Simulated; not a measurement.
Structure of amorphous Ti18O42 on silicon (001) (periodic cell): The frame is taken from a snapshot of dynamics held at 1170 K (mean kinetic temperature of the stretch 1176 K), run with the CHGNet potential and a short-range wall. O atoms were pushed apart under 1.9 Å during the dynamics, to hinder bonds among them. The film was packed at a set density and make-up, and crystal atoms are held in the hot stages. The stretch lasted under a few ps.

```
CELL_PARAMETERS angstrom
      7.73575     0.00000     0.00000
      0.00000     7.73575     0.00000
      0.00000     0.00000    22.41607
ATOMIC_POSITIONS crystal
  Si 0.25636 0.29479 0.99367
  Si 0.16401 0.75879 0.96967
  Si 0.67356 0.23599 0.01329
  Si 0.75251 0.72177 0.99831
  Si 0.22383 0.96967 0.08358
  Si 0.24888 0.51962 0.07009
  Si 0.73081 0.02070 0.08253
  Si 0.77545 0.48729 0.06257
  Si 0.00000 0.00000 0.13539
  Si 0.00000 0.50000 0.13539
  Si 0.50000 0.00000 0.13539
  Si 0.50000 0.50000 0.13539
  Si 0.00000 0.25000 0.19640
  Si 0.00000 0.75000 0.19640
  Si 0.50000 0.25000 0.19640
  Si 0.50000 0.75000 0.19640
  Si 0.25000 0.25000 0.25740
  Si 0.25000 0.75000 0.25740
  Si 0.75000 0.25000 0.25740
  Si 0.75000 0.75000 0.25740
  Si 0.27860 0.01344 0.31944
  Si 0.23109 0.53180 0.32336
  Si 0.77145 0.98683 0.31727
  Si 0.72906 0.49764 0.31691
  Si 0.02493 0.98608 0.37520
  Si 0.94637 0.57343 0.36461
  Si 0.52617 0.06573 0.38496
  Si 0.47739 0.49461 0.37645
  Ti 0.14567 0.71917 0.69317
  Ti 0.07486 0.78867 0.84551
  Ti 0.74877 0.44458 0.89750
  Ti 0.81435 0.91800 0.76138
  Ti 0.03219 0.27655 0.49637
  Ti 0.04079 0.03502 0.64427
  Ti 0.63628 0.27029 0.78324
  Ti 0.96818 0.86866 0.48630
  Ti 0.59042 0.64647 0.73139
  Ti 0.50379 0.98966 0.64844
  Ti 0.20649 0.27136 0.72866
  Ti 0.77815 0.30141 0.58749
  Ti 0.29146 0.44706 0.87165
  Ti 0.96259 0.48162 0.77787
  Ti 0.48506 0.31226 0.47960
  Ti 0.42870 0.79634 0.49614
  Ti 0.79113 0.65655 0.59166
  Ti 0.07262 0.13626 0.87289
  O  0.81221 0.07310 0.62734
  O  0.61688 0.07047 0.73908
  O  0.75718 0.46203 0.73311
  O  0.37854 0.80755 0.70206
  O  0.45315 0.91931 0.56111
  O  0.19197 0.59298 0.81677
  O  0.01857 0.77727 0.75898
  O  0.98506 0.79378 0.39133
  O  0.48762 0.55536 0.44838
  O  0.47468 0.31240 0.99854
  O  0.09042 0.47143 0.70511
  O  0.48851 0.27104 0.39369
  O  0.94616 0.07570 0.44316
  O  0.29625 0.64316 0.91957
  O  0.63331 0.45650 0.61284
  O  0.51769 0.94174 0.44222
  O  0.16263 0.93631 0.91846
  O  0.52499 0.40517 0.85758
  O  0.64288 0.60101 0.94311
  O  0.19001 0.83126 0.48674
  O  0.69398 0.30349 0.50253
  O  0.68297 0.91728 0.01433
  O  0.89894 0.97294 0.84198
  O  0.02223 0.78357 0.63747
  O  0.66827 0.77428 0.66219
  O  0.80562 0.22834 0.95095
  O  0.45194 0.38550 0.73751
  O  0.63848 0.77148 0.79500
  O  0.25089 0.77265 0.03800
  O  0.92993 0.59382 0.86135
  O  0.04557 0.08095 0.54879
  O  0.97227 0.43724 0.41619
  O  0.17911 0.22226 0.81041
  O  0.29346 0.14154 0.65487
  O  0.97963 0.15721 0.71362
  O  0.94663 0.46117 0.57940
  O  0.95815 0.74123 0.98318
  O  0.24608 0.32810 0.50310
  O  0.19082 0.11431 0.02388
  O  0.86496 0.30086 0.83537
  O  0.74932 0.77656 0.52248
  O  0.17450 0.31194 0.92712
```

These are PBE, scalar-relativistic without spin-orbit coupling (plane waves to 420 eV, PAW) values and carry that method's errors. Sampling: a 2×2×1 Γ-centred mesh; Fermi-Dirac width 0.1 eV; no spin polarisation.

Problem. What static pressure (without the ions' kinetic part) does the frame have on this sampling and cutoff?

Solution. 1.26 GPa

Problem. Predict the force on each atom.

Solution. 
| atom | Fx | Fy | Fz |
|---|---|---|---|
| Si1 | 1.58 | 0.44 | 3.11 |
| Si2 | 1.17 | 1.27 | -3.09 |
| Si3 | 1.92 | 1.70 | -0.78 |
| Si4 | -1.18 | -1.81 | -0.51 |
| Si5 | 3.45 | 0.76 | -2.78 |
| Si6 | -0.32 | -0.38 | 1.28 |
| Si7 | 1.21 | 0.29 | -1.91 |
| Si8 | -1.52 | 0.50 | 2.14 |
| Si9 | -3.17 | -0.13 | 1.83 |
| Si10 | 0.34 | 0.10 | -0.92 |
| Si11 | -2.54 | -0.44 | 1.48 |
| Si12 | 0.75 | 0.20 | -1.35 |
| Si13 | 0.13 | 0.26 | -0.02 |
| Si14 | -0.11 | -0.06 | 0.20 |
| Si15 | -0.21 | 0.21 | -0.03 |
| Si16 | -0.16 | 0.16 | -0.06 |
| Si17 | -0.04 | 1.29 | 0.39 |
| Si18 | 0.64 | 1.28 | -0.35 |
| Si19 | 0.00 | -0.85 | -0.05 |
| Si20 | -0.61 | -0.57 | -0.64 |
| Si21 | 0.20 | -0.57 | 0.32 |
| Si22 | -1.09 | -1.32 | -1.13 |
| Si23 | -0.70 | 2.48 | 0.39 |
| Si24 | -2.86 | 0.25 | -2.16 |
| Si25 | -0.87 | 4.04 | -1.67 |
| Si26 | 4.54 | 0.98 | 1.86 |
| Si27 | 0.39 | -2.65 | -3.91 |
| Si28 | 0.65 | 0.26 | -0.23 |
| Ti29 | 5.06 | -2.51 | 3.48 |
| Ti30 | -0.25 | -0.07 | 1.30 |
| Ti31 | 0.44 | -1.51 | -0.53 |
| Ti32 | -1.46 | 1.37 | 0.77 |
| Ti33 | -1.83 | -0.19 | -0.53 |
| Ti34 | 0.72 | 1.63 | -1.33 |
| Ti35 | -0.49 | 1.73 | -1.78 |
| Ti36 | -0.96 | 0.72 | 1.72 |
| Ti37 | -1.72 | -0.62 | -1.43 |
| Ti38 | -0.31 | -1.38 | 0.61 |
| Ti39 | 1.69 | -0.09 | -1.75 |
| Ti40 | -0.22 | -2.54 | -0.21 |
| Ti41 | 1.14 | 1.93 | -2.19 |
| Ti42 | -0.13 | 0.67 | 1.91 |
| Ti43 | -2.66 | 0.88 | 1.03 |
| Ti44 | -0.11 | -0.61 | 0.95 |
| Ti45 | -0.57 | 0.50 | 1.51 |
| Ti46 | -3.78 | -1.16 | 0.44 |
| O47 | -2.97 | 1.36 | -0.95 |
| O48 | 0.13 | 0.50 | -0.12 |
| O49 | -0.01 | -0.46 | 1.10 |
| O50 | -1.01 | -0.46 | -0.70 |
| O51 | 0.20 | 0.35 | 2.07 |
| O52 | 2.09 | -1.22 | -1.81 |
| O53 | -0.58 | 0.02 | -0.01 |
| O54 | -1.23 | -5.37 | 1.87 |
| O55 | -0.26 | 0.23 | -0.34 |
| O56 | -0.65 | -1.42 | -0.98 |
| O57 | 1.30 | 0.98 | -0.68 |
| O58 | -0.11 | 1.44 | 0.33 |
| O59 | 1.11 | 0.45 | -1.94 |
| O60 | -2.05 | 0.80 | 2.83 |
| O61 | -0.47 | 1.26 | -0.19 |
| O62 | 0.33 | 1.16 | -0.30 |
| O63 | 0.11 | -1.68 | 0.61 |
| O64 | 1.18 | -1.21 | -0.41 |
| O65 | 1.38 | 2.89 | 2.25 |
| O66 | 1.57 | -1.42 | 0.02 |
| O67 | 2.96 | -0.95 | 2.08 |
| O68 | 0.11 | -1.34 | -0.05 |
| O69 | 0.45 | -0.16 | -0.68 |
| O70 | -3.19 | 0.96 | -4.69 |
| O71 | 0.82 | -0.23 | 0.02 |
| O72 | -1.71 | 1.38 | 0.39 |
| O73 | -0.72 | 0.08 | 0.82 |
| O74 | 0.39 | -0.11 | -0.24 |
| O75 | 0.13 | 0.28 | 0.09 |
| O76 | -2.08 | 0.19 | 1.10 |
| O77 | -0.93 | 0.41 | -0.10 |
| O78 | 0.17 | -1.22 | 2.95 |
| O79 | 2.07 | 0.48 | -0.09 |
| O80 | -0.36 | -0.87 | 0.64 |
| O81 | 1.23 | -1.24 | 0.81 |
| O82 | 0.80 | 0.22 | -1.19 |
| O83 | 1.10 | -0.19 | -0.87 |
| O84 | 2.03 | 0.22 | 0.01 |
| O85 | 0.27 | -0.78 | 0.76 |
| O86 | -0.84 | -0.46 | -1.25 |
| O87 | 1.26 | -0.74 | 0.04 |
| O88 | -0.20 | -0.57 | 1.43 |
(forces in eV/Å)
